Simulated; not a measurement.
Starting geometry of a relaxation of a model of amorphous Si66 on silicon (001), as an ab initio quench left it, thermal displacements included (the thermostat lags, so the frame can be far hotter than the set 300 K). It is a model cell: composition and starting density were chosen by hand.

```yaml
crystal:
  lattice:
    - [11.60360, 0.00000, 0.00000]
    - [0.00000, 11.60360, 0.00000]
    - [0.00000, 0.00000, 23.34287]
  atoms:
    - { symbol: Si, position: [0.01155, 0.14579, 0.00134] }
    - { symbol: Si, position: [0.99935, 0.48022, 0.00733] }
    - { symbol: Si, position: [0.00152, 0.83219, 0.00661] }
    - { symbol: Si, position: [0.33981, 0.16786, 0.01449] }
    - { symbol: Si, position: [0.31733, 0.49144, 0.02533] }
    - { symbol: Si, position: [0.35465, 0.84065, 0.00848] }
    - { symbol: Si, position: [0.65528, 0.17776, 0.01652] }
    - { symbol: Si, position: [0.66313, 0.51526, 0.00862] }
    - { symbol: Si, position: [0.69343, 0.83590, 0.00783] }
    - { symbol: Si, position: [0.17135, 0.15690, 0.07004] }
    - { symbol: Si, position: [0.14343, 0.49645, 0.07444] }
    - { symbol: Si, position: [0.18065, 0.85378, 0.06430] }
    - { symbol: Si, position: [0.48455, 0.16913, 0.08104] }
    - { symbol: Si, position: [0.50378, 0.50116, 0.06528] }
    - { symbol: Si, position: [0.52414, 0.83538, 0.05891] }
    - { symbol: Si, position: [0.84168, 0.16668, 0.06538] }
    - { symbol: Si, position: [0.83304, 0.50791, 0.06726] }
    - { symbol: Si, position: [0.84274, 0.83273, 0.07136] }
    - { symbol: Si, position: [0.16667, 0.00000, 0.13002] }
    - { symbol: Si, position: [0.16667, 0.33334, 0.13002] }
    - { symbol: Si, position: [0.16667, 0.66669, 0.13002] }
    - { symbol: Si, position: [0.50002, 0.00000, 0.13002] }
    - { symbol: Si, position: [0.50002, 0.33334, 0.13002] }
    - { symbol: Si, position: [0.50002, 0.66669, 0.13002] }
    - { symbol: Si, position: [0.83336, 0.00000, 0.13002] }
    - { symbol: Si, position: [0.83336, 0.33334, 0.13002] }
    - { symbol: Si, position: [0.83336, 0.66669, 0.13002] }
    - { symbol: Si, position: [0.00000, 0.00000, 0.18858] }
    - { symbol: Si, position: [0.00000, 0.33334, 0.18858] }
    - { symbol: Si, position: [0.00000, 0.66669, 0.18858] }
    - { symbol: Si, position: [0.33334, 0.00000, 0.18858] }
    - { symbol: Si, position: [0.33334, 0.33334, 0.18858] }
    - { symbol: Si, position: [0.33334, 0.66669, 0.18858] }
    - { symbol: Si, position: [0.66669, 0.00000, 0.18858] }
    - { symbol: Si, position: [0.66669, 0.33334, 0.18858] }
    - { symbol: Si, position: [0.66669, 0.66669, 0.18858] }
    - { symbol: Si, position: [0.00000, 0.16667, 0.24718] }
    - { symbol: Si, position: [0.00000, 0.50002, 0.24718] }
    - { symbol: Si, position: [0.00000, 0.83336, 0.24718] }
    - { symbol: Si, position: [0.33334, 0.16667, 0.24718] }
    - { symbol: Si, position: [0.33334, 0.50002, 0.24718] }
    - { symbol: Si, position: [0.33334, 0.83336, 0.24718] }
    - { symbol: Si, position: [0.66669, 0.16667, 0.24718] }
    - { symbol: Si, position: [0.66669, 0.50002, 0.24718] }
    - { symbol: Si, position: [0.66669, 0.83336, 0.24718] }
    - { symbol: Si, position: [0.16667, 0.16667, 0.30575] }
    - { symbol: Si, position: [0.16667, 0.50002, 0.30575] }
    - { symbol: Si, position: [0.16667, 0.83336, 0.30575] }
    - { symbol: Si, position: [0.50002, 0.16667, 0.30575] }
    - { symbol: Si, position: [0.50002, 0.50002, 0.30575] }
    - { symbol: Si, position: [0.50002, 0.83336, 0.30575] }
    - { symbol: Si, position: [0.83336, 0.16667, 0.30575] }
    - { symbol: Si, position: [0.83336, 0.50002, 0.30575] }
    - { symbol: Si, position: [0.83336, 0.83336, 0.30575] }
    - { symbol: Si, position: [0.16667, 0.00000, 0.36435] }
    - { symbol: Si, position: [0.16667, 0.33334, 0.36435] }
    - { symbol: Si, position: [0.16667, 0.66669, 0.36435] }
    - { symbol: Si, position: [0.50002, 0.00000, 0.36435] }
    - { symbol: Si, position: [0.50002, 0.33334, 0.36435] }
    - { symbol: Si, position: [0.50002, 0.66669, 0.36435] }
    - { symbol: Si, position: [0.83336, 0.00000, 0.36435] }
    - { symbol: Si, position: [0.83336, 0.33334, 0.36435] }
    - { symbol: Si, position: [0.83336, 0.66669, 0.36435] }
    - { symbol: Si, position: [0.01006, 0.01593, 0.42330] }
    - { symbol: Si, position: [0.00779, 0.35144, 0.42932] }
    - { symbol: Si, position: [0.99225, 0.68672, 0.42517] }
    - { symbol: Si, position: [0.32492, 0.01089, 0.42767] }
    - { symbol: Si, position: [0.34285, 0.32716, 0.42105] }
    - { symbol: Si, position: [0.34036, 0.67729, 0.42993] }
    - { symbol: Si, position: [0.66820, 0.99588, 0.42245] }
    - { symbol: Si, position: [0.65842, 0.32944, 0.42268] }
    - { symbol: Si, position: [0.67577, 0.66971, 0.42928] }
    - { symbol: Si, position: [0.00751, 0.18142, 0.48368] }
    - { symbol: Si, position: [0.00485, 0.51379, 0.48865] }
    - { symbol: Si, position: [0.99624, 0.85346, 0.48171] }
    - { symbol: Si, position: [0.33405, 0.17804, 0.49062] }
    - { symbol: Si, position: [0.35341, 0.49810, 0.47358] }
    - { symbol: Si, position: [0.33696, 0.84606, 0.48730] }
    - { symbol: Si, position: [0.66568, 0.14904, 0.47975] }
    - { symbol: Si, position: [0.67392, 0.49765, 0.48149] }
    - { symbol: Si, position: [0.67238, 0.83434, 0.48348] }
    - { symbol: Si, position: [0.02190, 0.34458, 0.84320] }
    - { symbol: Si, position: [0.30856, 0.13186, 0.79180] }
    - { symbol: Si, position: [0.16520, 0.19620, 0.64327] }
    - { symbol: Si, position: [0.49553, 0.78049, 0.54865] }
    - { symbol: Si, position: [0.69871, 0.57959, 0.70573] }
    - { symbol: Si, position: [0.82641, 0.12994, 0.53870] }
    - { symbol: Si, position: [0.90131, 0.33143, 0.68929] }
    - { symbol: Si, position: [0.53334, 0.99646, 0.72370] }
    - { symbol: Si, position: [0.25913, 0.86250, 0.70092] }
    - { symbol: Si, position: [0.49395, 0.57809, 0.69203] }
    - { symbol: Si, position: [0.42840, 0.29840, 0.80997] }
    - { symbol: Si, position: [0.37228, 0.46459, 0.75481] }
    - { symbol: Si, position: [0.06120, 0.31838, 0.94438] }
    - { symbol: Si, position: [0.08254, 0.52406, 0.80691] }
    - { symbol: Si, position: [0.03478, 0.88225, 0.84648] }
    - { symbol: Si, position: [0.13340, 0.59089, 0.56276] }
    - { symbol: Si, position: [0.20855, 0.35701, 0.70643] }
    - { symbol: Si, position: [0.16898, 0.23830, 0.54755] }
    - { symbol: Si, position: [0.58313, 0.14370, 0.82130] }
    - { symbol: Si, position: [0.76872, 0.05390, 0.90573] }
    - { symbol: Si, position: [0.35461, 0.96474, 0.84780] }
    - { symbol: Si, position: [0.51677, 0.16453, 0.54639] }
    - { symbol: Si, position: [0.54841, 0.91826, 0.83027] }
    - { symbol: Si, position: [0.95641, 0.98687, 0.93542] }
    - { symbol: Si, position: [0.61597, 0.34902, 0.95308] }
    - { symbol: Si, position: [0.73315, 0.25106, 0.88513] }
    - { symbol: Si, position: [0.73654, 0.39910, 0.74523] }
    - { symbol: Si, position: [0.41980, 0.59325, 0.88151] }
    - { symbol: Si, position: [0.88298, 0.85761, 0.78232] }
    - { symbol: Si, position: [0.71376, 0.11434, 0.73679] }
    - { symbol: Si, position: [0.57850, 0.28124, 0.72979] }
    - { symbol: Si, position: [0.01448, 0.67714, 0.86038] }
    - { symbol: Si, position: [0.82161, 0.64740, 0.62807] }
    - { symbol: Si, position: [0.92348, 0.93523, 0.69232] }
    - { symbol: Si, position: [0.26464, 0.42775, 0.55708] }
    - { symbol: Si, position: [0.22967, 0.81747, 0.80523] }
    - { symbol: Si, position: [0.73317, 0.98504, 0.81111] }
    - { symbol: Si, position: [0.59662, 0.88160, 0.65114] }
    - { symbol: Si, position: [0.32284, 0.05834, 0.69220] }
    - { symbol: Si, position: [0.03737, 0.46900, 0.70941] }
    - { symbol: Si, position: [0.07485, 0.65692, 0.96045] }
    - { symbol: Si, position: [0.78884, 0.31350, 0.59211] }
    - { symbol: Si, position: [0.50820, 0.57890, 0.52382] }
    - { symbol: Si, position: [0.73596, 0.69311, 0.78891] }
    - { symbol: Si, position: [0.29085, 0.33134, 0.96305] }
    - { symbol: Si, position: [0.82823, 0.49980, 0.54451] }
    - { symbol: Si, position: [0.08955, 0.82803, 0.64957] }
    - { symbol: Si, position: [0.58025, 0.30910, 0.61472] }
    - { symbol: Si, position: [0.82866, 0.91662, 0.53428] }
    - { symbol: Si, position: [0.78637, 0.85506, 0.62802] }
    - { symbol: Si, position: [0.46013, 0.01051, 0.60697] }
    - { symbol: Si, position: [0.57449, 0.72466, 0.86330] }
    - { symbol: Si, position: [0.61297, 0.00686, 0.96314] }
    - { symbol: Si, position: [0.83431, 0.60311, 0.86768] }
    - { symbol: Si, position: [0.02373, 0.62518, 0.64439] }
    - { symbol: Si, position: [0.11901, 0.22540, 0.77447] }
    - { symbol: Si, position: [0.16215, 0.80038, 0.54867] }
    - { symbol: Si, position: [0.83088, 0.39425, 0.83246] }
    - { symbol: Si, position: [0.43342, 0.77337, 0.64975] }
    - { symbol: Si, position: [0.44516, 0.47400, 0.60662] }
    - { symbol: Si, position: [0.27333, 0.60377, 0.81066] }
    - { symbol: Si, position: [0.40545, 0.00845, 0.95182] }
    - { symbol: Si, position: [0.44343, 0.39551, 0.89977] }
    - { symbol: Si, position: [0.29979, 0.65392, 0.96492] }
    - { symbol: Si, position: [0.99451, 0.14108, 0.70596] }
    - { symbol: Si, position: [0.69953, 0.68372, 0.94065] }
```

The numbers are results of PBE, scalar-relativistic without spin-orbit coupling (plane waves to 420 eV, PAW), not measurements. Sampling: the zone centre alone; Fermi-Dirac width 0.05 eV; no spin polarisation. The cell may change along c alone.

Bonds are counted up to Si-Si 2.70 Å.

**Question.** What does the relaxation do?

**Answer.** The energy falls by 55 meV/atom in 7 steps, and the largest force component goes from 2.46 to 0.024 eV/Å. The calculation finished and met its thresholds. The volume changes by -2.6 %, to 3060.2 Å³ (the energy change holds a step of up to some meV/atom where a fresh plane-wave basis is taken at the new cell). Stress components of up to 0.9 GPa stay. Mean coordination at one set of cut-offs (metal atoms count anions alone where O, N, F or Cl are present; crystal and film together): Si 4.01 to 4.03. A later run seeded with moments lost them.

**Question.** How do the atoms move (Å, apart from the cell's own change and a common shift)?

**Answer.** 
```csv
atom,dx,dy,dz
Si15,-0.19,-0.10,0.29
Si69,-0.28,-0.04,-0.17
Si147,-0.28,-0.15,0.06
Si84,0.24,-0.16,0.09
Si140,-0.05,-0.30,-0.04
Si94,0.21,0.13,0.16
Si108,0.29,0.01,0.04
Si112,0.27,0.04,-0.04
Si113,-0.15,-0.10,0.20
Si135,-0.22,-0.04,0.15
Si111,-0.02,-0.03,-0.27
Si104,-0.14,0.12,-0.19
Si11,0.23,0.01,0.12
Si78,-0.16,-0.18,0.08
Si82,0.17,0.07,0.18
Si93,-0.12,0.03,-0.22
Si139,0.08,0.05,0.23
Si2,0.21,0.13,0.04
Si105,0.24,-0.06,-0.01
Si96,-0.02,-0.23,-0.09
Si9,-0.23,-0.05,0.05
Si85,-0.11,-0.19,-0.09
Si92,0.09,0.04,-0.22
Si57,-0.21,0.09,0.05
Si81,-0.19,0.09,0.11
Si141,0.10,-0.21,-0.05
Si79,0.05,0.22,0.03
Si100,0.12,0.16,-0.09
Si72,-0.11,0.12,-0.14
Si115,0.18,0.00,-0.11
Si101,0.20,-0.02,-0.03
Si74,-0.19,0.05,0.03
Si124,-0.02,-0.19,-0.02
Si106,-0.02,-0.19,0.02
Si146,0.16,0.01,-0.10
Si90,0.18,-0.06,-0.01
Si87,0.12,0.14,-0.04
Si25,0.05,0.05,-0.17
Si67,0.11,-0.08,0.12
Si99,0.17,-0.05,-0.03
Si119,-0.06,-0.17,-0.04
Si12,-0.09,-0.12,0.09
Si110,-0.11,-0.06,-0.12
Si133,-0.11,0.05,-0.12
Si1,-0.02,0.13,-0.11
Si75,-0.05,-0.06,0.15
Si91,0.00,-0.10,-0.14
Si26,0.02,0.01,-0.16
Si17,0.04,-0.09,-0.13
Si8,-0.03,-0.14,-0.09
Si97,-0.14,-0.06,-0.05
Si61,0.01,0.07,0.15
Si80,0.01,0.15,-0.06
Si76,0.16,-0.01,0.01
Si129,0.03,-0.08,0.13
Si16,-0.06,0.03,-0.14
Si138,-0.12,-0.09,-0.03
Si128,0.12,-0.09,0.03
Si66,-0.13,-0.06,0.05
Si5,0.11,0.07,-0.09
Si63,-0.08,0.12,-0.05
Si71,0.11,0.10,0.03
Si70,-0.13,0.07,0.03
Si123,0.03,0.00,0.15
Si14,-0.01,-0.01,0.15
Si116,-0.10,0.06,0.09
Si102,-0.07,0.11,0.05
Si88,0.01,-0.13,-0.05
Si109,-0.14,0.03,-0.02
Si73,0.06,0.03,0.13
Si4,-0.02,-0.08,-0.12
Si143,-0.06,-0.12,0.00
Si103,0.02,-0.03,0.13
Si54,0.01,0.13,0.01
Si6,-0.11,-0.06,0.05
Si55,0.05,0.07,0.10
Si89,0.12,0.01,-0.06
Si64,-0.02,-0.02,0.13
Si77,-0.12,0.04,-0.01
Si132,-0.02,-0.12,0.03
Si127,-0.09,-0.02,0.09
Si122,0.12,0.02,0.02
Si62,0.05,0.08,0.07
Si7,-0.09,-0.09,0.00
Si137,0.06,0.01,0.10
Si60,-0.08,0.06,0.07
Si56,0.02,0.06,0.09
Si120,0.09,-0.06,-0.04
Si59,0.08,0.02,-0.07
Si142,-0.04,0.04,-0.09
Si18,0.00,-0.01,-0.11
Si130,-0.07,0.07,0.02
Si27,0.03,-0.01,-0.10
Si48,-0.05,0.08,0.04
Si145,-0.03,0.09,-0.05
Si20,-0.01,-0.11,0.01
Si34,0.06,0.03,-0.08
Si47,-0.05,0.06,0.07
Si10,-0.05,0.01,-0.09
Si13,0.07,-0.01,-0.07
Si83,0.00,0.09,-0.05
Si52,0.02,0.05,0.09
Si136,-0.03,0.06,0.08
Si134,0.06,-0.06,-0.05
Si39,-0.03,0.09,-0.02
Si3,0.09,-0.03,-0.01
Si144,0.00,-0.07,-0.07
Si41,-0.05,0.06,0.05
Si21,0.00,0.09,-0.02
Si58,-0.08,0.04,0.03
Si131,0.04,-0.08,-0.01
Si28,-0.01,0.07,-0.05
Si23,-0.02,0.04,0.07
Si46,0.01,0.06,0.06
Si107,-0.04,-0.05,-0.05
Si125,-0.04,0.00,0.07
Si95,0.02,0.05,0.05
Si121,0.07,0.01,-0.01
Si32,-0.04,0.04,0.05
Si118,0.04,0.03,-0.05
Si43,0.07,0.00,-0.02
Si114,-0.03,-0.06,0.01
Si65,-0.06,-0.03,0.00
Si98,-0.02,-0.03,-0.06
Si45,0.02,0.06,-0.02
Si42,-0.04,0.01,0.05
Si50,0.00,0.07,0.00
Si117,0.02,0.04,-0.04
Si126,0.00,0.04,-0.05
Si30,0.00,0.06,-0.02
Si35,0.05,0.01,-0.04
Si36,0.05,0.03,-0.02
Si53,0.00,0.06,0.01
Si49,0.04,0.01,-0.03
Si24,0.01,-0.02,0.05
Si31,0.00,0.01,0.05
Si40,0.02,0.04,0.03
Si22,-0.01,-0.05,0.02
Si33,-0.02,0.04,0.02
Si29,-0.03,-0.01,-0.03
Si19,0.03,0.03,0.02
Si51,-0.01,0.04,0.01
Si37,-0.01,0.02,0.04
Si68,0.02,0.04,-0.01
Si44,0.02,0.03,-0.02
Si86,0.00,-0.01,0.04
Si38,0.00,0.03,-0.03
```
